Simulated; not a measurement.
Start from Mo2N in the anti-anatase structure (space group I4_1/amd, No. 141; a = 4.255 Å, c = 7.926 Å).

Structures relaxed with r2SCAN, PAW, 500 eV (without spin-orbit coupling), earlier PAW set.

Base:

Simulated powder pattern, Cu Kα1, λ = 1.54056 Å (kinematic, ideal powder, no thermal factors, no anomalous dispersion; the 8 strongest lines at most, above 2 %, up to 2θ = 90°):

```tsv
2θ (°)	I/Imax (%)	hkl
37.50	100	(112)
42.45	47	(200)
45.75	17	(004)
61.60	15	(220)
64.18	23	(204)
74.39	27	(312)
79.12	8.7	(116)
80.01	12	(224)
```

It is then changed as follows: every N is replaced by Cl, then cell and atoms are relaxed.

Task: How do the reflections move or split?

Result: 
Simulated powder pattern, Cu Kα1, λ = 1.54056 Å (kinematic, ideal powder, no thermal factors, no anomalous dispersion; the 8 strongest lines at most, above 2 %, up to 2θ = 90°):

```tsv
2θ (°)	d (Å)	I/Imax (%)	hkl
20.47	4.334	58	(101)
35.16	2.550	100	(200)
37.22	2.414	67	(103)
41.03	2.198	20	(211)
50.57	1.803	34	(220)
52.13	1.753	48	(213)
57.55	1.600	20	(204)
75.58	1.257	16	(323)
```

The indices refer to each structure's own conventional cell; one index is shown for lines that coincide.

Stability against distortions was not tested. As relaxed here, Mo2Cl is a hypothetical phase, not in the database extracts checked. No Hubbard U is applied, and correlation can decide whether such a compound is a metal. All final runs are without spin polarisation.
